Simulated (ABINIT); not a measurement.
Worked example: relaxation of the atoms of CsBr (P4mm, 2 atoms in the cell) in ABINIT.

Method of the run: PBE, norm-conserving pseudopotentials (PseudoDojo nc-sr-05 PBE standard) (plane waves; ABINIT).

Input as run:

```
# CsBr, PseudoDojo nc-sr-05 PBE standard
pp_dirpath "./"
pseudos "Cs.upf, Br.upf"
acell 3*1.0 Angstrom
rprim
         4.2685500000    0.0000000000    0.0000000000
         0.0000000000    4.2685500000    0.0000000000
         0.0000000000    0.0000000000    4.2685500000
natom 2
ntypat 2
znucl 55 35
typat 1 2
xcart
         0.0000000000    0.0000000000    0.1500011156
         2.1342750000    2.1342750000    2.1342750000
      Angstrom
ecut 25
occopt 3
tsmear 0.00073499
nband 13
kptopt 1
ngkpt 5 5 5
nshiftk 1
shiftk 0 0 0
nstep 50
tolvrs 1.0e-11
ionmov 22
ntime 40
tolmxf 0.00389
prtwf 0
prtden 0
enunit 1
```

Output, abridged:

```
--- !BeginCycle
solver: {iscf: 7, nstep: 50, nline: 4, wfoptalg: 0, }
tolerances: {tolvrs: 1.00E-11, }
...

     iter   Etot(hartree)      deltaE(h)  residm     vres2
 ETOT  1  -39.219663368847    -3.922E+01 1.616E-02 9.491E+01
 ETOT  2  -39.238343664879    -1.868E-02 1.897E-03 2.168E+00
 ETOT  3  -39.238573268178    -2.296E-04 1.458E-03 4.868E-01
 ETOT  4  -39.238609765157    -3.650E-05 1.213E-03 8.467E-03
 ETOT  5  -39.238610447921    -6.828E-07 1.585E-03 2.531E-04
   [... 3 lines left out ...]
 ETOT  9  -39.238610485723    -1.560E-11 1.748E-04 1.298E-09
 ETOT 10  -39.238610485724    -1.265E-12 1.692E-04 2.007E-10
 ETOT 11  -39.238610485725    -1.421E-13 8.693E-05 1.890E-11
 ETOT 12  -39.238610485724     3.553E-13 1.173E-04 1.316E-12
 At SCF step   12       vres2   =  1.32E-12 < tolvrs=  1.00E-11 =>converged.

 Cartesian components of stress tensor (hartree/bohr^3)
  sigma(1 1)= -4.65561312E-05  sigma(3 2)=  0.00000000E+00
  sigma(2 2)= -4.65561312E-05  sigma(3 1)=  0.00000000E+00
  sigma(3 3)= -4.44634294E-05  sigma(2 1)=  0.00000000E+00

---OUTPUT-----------------------------------------------------------------------

 Cartesian coordinates (xcart) [bohr]
  0.00000000000000E+00  0.00000000000000E+00  2.83461028111320E-01
  4.03319524226451E+00  4.03319524226451E+00  4.03319524226451E+00
 Reduced coordinates (xred)
  0.00000000000000E+00  0.00000000000000E+00  3.51410000117136E-02
  5.00000000000000E-01  5.00000000000000E-01  5.00000000000000E-01
 Cartesian forces (fcart) [Ha/bohr]; max,rms= 2.75095E-03 1.58826E-03 (free atoms)
   [... lines left out ...]
 At Broyd/MD step   1, gradients are converged :
 Fermi (or HOMO) energy (eV) =   3.91291   Average Vxc (eV)=  -8.23211
   [... lines left out ...]
total_energy        : -3.92386104857242E+01
total_energy_eV     : -1.06773689206006E+03
band_energy         : -3.06234345563329E+00
...

-Cartesian components of stress tensor (GPa)         [Pressure=  1.3492E+00 GPa]
- sigma(1 1)= -1.36972844E+00  sigma(3 2)=  0.00000000E+00
- sigma(2 2)= -1.36972844E+00  sigma(3 1)=  0.00000000E+00
- sigma(3 3)= -1.30815904E+00  sigma(2 1)=  0.00000000E+00

 Calculation completed.
```

The run stopped at its first step without moving an atom: the largest force at the start already lay below the loose threshold tolmxf. "Converged" here means only that this threshold was met, and the results below belong to the unrelaxed, displaced start.

Summary of the result:
Free energy E − TS: -1067.74 eV
Top of the valence band (on the code's own zero): 1.45 eV
Gap on the k-point mesh: 4.58 eV
Pressure: 1.35 GPa
Largest force (vector length): 0.141 eV/Å
Relaxation steps: 1

The starting cell has typed, rounded lattice constants, without a prior relaxation at this level. Its lattice was rescaled by up to half a per cent. For this run, on top of that: one atom moved by 0.15 angstrom. That atom was not moved back, so the final structure is not a minimum. A tighter tolmxf, below the starting force, is needed for the atoms to relax at all.
